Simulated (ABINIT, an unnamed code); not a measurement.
An unnamed-code input for a self-consistent single point of RuRh (P-6m2, 2 atoms in the cell) (DFT, PBEsol, plane waves, PAW files made with PBE):

Unnamed-code input:
```yaml
# RuRh
crystal:
  lattice:
    - [2.773091, 0.000000, 0.000000]
    - [-1.386546, 2.401568, 0.000000]
    - [0.000000, 0.000000, 4.399382]
  atoms:
    - { symbol: Ru, position: [0.000000, 0.000000, 0.500000] }
    - { symbol: Rh, position: [0.666667, 0.333333, 0.000000] }
kpoints:
  mp_grid: { grid: [9, 9, 5] }
hamiltonian:
  xc: pbesol
  pseudopotentials: { paw: { folder: ./paw }, kind: paw }
scf:
  occupations: { method: fermi_dirac, width: 0.136 }
output:
  forces: true
  eigenvalues: true
  stress: true
```

Problem. Write the same calculation as an input for ABINIT.

Solution. This is the input that was run; spellings and numerical settings could be chosen otherwise.

```
# RuRh, PseudoDojo nc-sr-04 PBEsol standard
pp_dirpath "./"
pseudos "Ru.upf, Rh.upf"
acell 5.2403833237 5.2403833237 8.3136270976
rprim
         1.0000000000    0.0000000541    0.0000000000
        -0.5000000468    0.8660253768    0.0000000000
         0.0000000000    0.0000000000    1.0000000000
natom 2
ntypat 2
znucl 44 45
typat 1 2
xcart
         0.0000000000    0.0000000000    2.1996910000
         1.3865456724    0.8005226171    0.0000000000
      Angstrom
ecut 88 Ry
ixc -116133
occopt 3
tsmear 0.136 eV
nband 23
kptopt 1
ngkpt 9 9 5
nshiftk 1
shiftk 0 0 0
nstep 60
tolvrs 1.0e-10
prtwf 0
prtden 0
enunit 1
```

Basis settings and potentials, where a program has them, do not carry over. This input uses DFT, PBEsol, plane waves, norm-conserving pseudopotentials (PseudoDojo nc-sr-04 PBEsol standard). Both were run: pressure -22.08 GPa in the unnamed code and -21.66 in ABINIT. The unnamed code's pressure is the one without its finite-basis correction.

On ABINIT: the starting cell comes from a database of computed structures (which also holds hypothetical and non-ambient phases and stackings), without a prior relaxation at this level. Its lattice was rescaled by a random factor within 2.5 % of one. Spin polarisation is off. With a pressure of about -22 GPa the cell is away from its equilibrium volume at this level.

On the unnamed code: the starting cell comes from a database of computed structures (which also holds hypothetical and non-ambient phases and stackings), without a prior relaxation at this level. Its lattice was rescaled by a random factor within 2.5 % of one. Spin polarisation is off. With a pressure of about -22 GPa the cell is away from its equilibrium volume at this level.
